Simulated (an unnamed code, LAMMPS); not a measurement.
# Amorphous Si, 512 atoms, melt quenched at 1 K/ps, density 0.99 of the crystal's

Cell 21.95 × 21.95 × 21.95 Å, Si512, 512 atoms. Prepared with modified Tersoff potential of Kumagai et al. (Si.tersoff.mod) run with LAMMPS: melt at 3000 K, cooled from 1900 to 500 K at 1 K/ps at fixed volume, minimised. 

Calculation: PBE, support functions at accuracy medium on the grid of 420 eV (PAW; the unnamed code).

Basis: localised support functions (accuracy medium) on a full density matrix. k-points: zone centre alone; occupations: Fermi-Dirac, 0.030 eV; spin polarisation not allowed. Scalar-relativistic, no spin-orbit coupling.

The relaxation was stopped after a set number of steps, with force components up to 0.067 eV/Å left.

The energy over the perfect crystal(s), per atom is 0.180 eV/atom, the electronic character of the cell is no gap resolved at this smearing and the coordination (neighbours within 2.809 Å) comes out as 1.4 % 3-fold, 93.9 % 4-fold, 4.5 % 5-fold, 0.2 % 6-fold. The Si-Si bonds, mean ± spread is 2.387 ± 0.057 Å and the bond angles, mean ± spread is 108.8° ± 12.2°. The pressure is -0.27 GPa. The cost of the final run is about 28 core-minutes (a rough figure), 14 SCF iterations, 10 GiB.
